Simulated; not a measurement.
An ideal cubic perovskite cell is held by its symmetry; such compounds can tilt or shift off centre at room temperature.

Tunnelling through a barrier is set by its complex band structure: the current falls as exp(−2κd) with the smallest κ.

Data:

```xyz
5
Lattice="4.0292 0.0000 0.0000 0.0000 4.0292 0.0000 0.0000 0.0000 4.0292" Properties=species:S:1:pos:R:3 pbc="T T T"
K      0.0000     0.0000     0.0000
Nb     2.0146     2.0146     2.0146
O      0.0000     2.0146     2.0146
O      2.0146     0.0000     2.0146
O      2.0146     2.0146     0.0000
```

The cell is taken as given; by r2SCAN it stands under a pressure of -4.6 GPa.

Transport runs along the normal of the first two printed cell vectors, the (001) plane of the conventional cell.

The gap is the functional's own. No spin-orbit coupling. Mid-gap values are those at the computed energy nearest the middle.

Estimate the band gap and the smallest decay constant κ at mid-gap that r2SCAN returns for this system.

Gap 1.89 eV on a 8×8×8 mesh; κ = 0.223 1/Å, at the zone centre.
